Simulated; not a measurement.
```yaml
crystal:
  lattice:
    - [4.04551, 0.00000, 0.00000]
    - [-2.02276, 3.50352, 0.00000]
    - [0.00000, 0.00000, 23.20665]
  atoms:
    - { symbol: Al, position: [0.00000, 0.00000, 0.00036] }
    - { symbol: As, position: [0.00000, 0.00000, 0.10755] }
    - { symbol: Al, position: [0.66667, 0.33333, 0.14319] }
    - { symbol: As, position: [0.66667, 0.33333, 0.25006] }
    - { symbol: Al, position: [0.33333, 0.66667, 0.28575] }
    - { symbol: As, position: [0.33333, 0.66667, 0.39265] }
    - { symbol: Al, position: [0.00000, 0.00000, 0.42834] }
    - { symbol: As, position: [0.00000, 0.00000, 0.53521] }
    - { symbol: Al, position: [0.66667, 0.33333, 0.57116] }
    - { symbol: As, position: [0.66667, 0.33333, 0.67835] }
    - { symbol: Al, position: [0.00000, 0.00000, 0.71424] }
    - { symbol: As, position: [0.00000, 0.00000, 0.82139] }
    - { symbol: Al, position: [0.66667, 0.33333, 0.85729] }
    - { symbol: As, position: [0.66667, 0.33333, 0.96444] }
```

The numbers are results of PBE (plane waves to 420 eV, PAW), not measurements. Scalar-relativistic, without spin–orbit coupling; PBE gaps are too small against experiment. Its k-point mesh 9×9×2, Fermi–Dirac width 0.01 eV.

### Question
Which polytype is this, and how does it compare with the cubic form?

### Answer
AlAs 7H (hccchhh), stacking ACBACAC, hexagonality 57 %, space group P3m1 (a stacking that need not occur in nature); +3.1 meV/atom against 3C, layer spacing over a = 0.8195 (ideal 0.8165).
